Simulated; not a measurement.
The reference is Ir in the fcc (Cu type) structure (space group Fm-3m, No. 225; relaxed with 0.1 eV smearing).

```
Ir
1.0
    0.00000     1.93563     1.93563
    1.93563     0.00000     1.93563
    1.93563     1.93563     0.00000
Ir
1
Direct
  0.00000   0.00000   0.00000
```

Cartesian axes are those of the cell as printed.

The values are results of PBE, no SOC, earlier PAW set, not measurements.

Before the change:

- Pressure: 0.0 GPa
- Shortest interatomic distance: 2.737 Å

Now apply this change: uniaxial strain ε_xx = −4.76 %, all other strain components held at zero, atoms relaxed at fixed cell.

Question: How does this affect the energy relative to the base?

Answer: The energy increases by 66 meV/atom.

Question: What happens to the pressure?

Answer: The pressure (mean of the normal stresses, compression positive) goes from zero to 19.7 GPa.

Question: Predict the new shortest interatomic distance.

Answer: The shortest interatomic distance shrinks by 0.064 Å, from 2.737 Å to 2.673 Å.

No phonon test of stability was made. The final runs are not spin-polarised.
